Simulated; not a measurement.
Start from SrTiO$_{3}$ in the cubic perovskite structure (space group Pm-3m, No. 221; a = 3.907 Å). Axes: x, y, z lie along the cube axes.

The values are results of an electronic-structure code, r2SCAN, PAW, cutoff 500 eV, without spin-orbit coupling, not measurements.

Base values:

```
Property               Result
-------------------  --------
Smallest direct gap   2.63 eV
Band gap              2.26 eV
Volume per atom      11.93 Å³
```

The change: uniaxial stress, 8 GPa compression along x; all other stress components relax to zero.

Question: How does this affect the smallest direct gap?

Answer: The smallest direct gap drops by 0.03 eV (2.63 eV → 2.60 eV).

Question: What does the calculation give for the band gap after the change?

Answer: The band gap drops by 0.02 eV to 2.24 eV.

Question: How does this affect the mean lateral Poisson ratio?

Answer: The mean lateral Poisson ratio amounts to 0.24.

Question: What happens to the volume per atom?

Answer: The volume per atom drops by 0.15 Å³, from 11.93 Å³ to 11.78 Å³.

Load acts through the strain it causes; cell and atoms are relaxed under it. Beyond what the load breaks, stability against distortions was not tested. The final runs are not spin-polarised. Many cubic perovskites are stable only at high temperature; tilts and polar distortions were not tested.
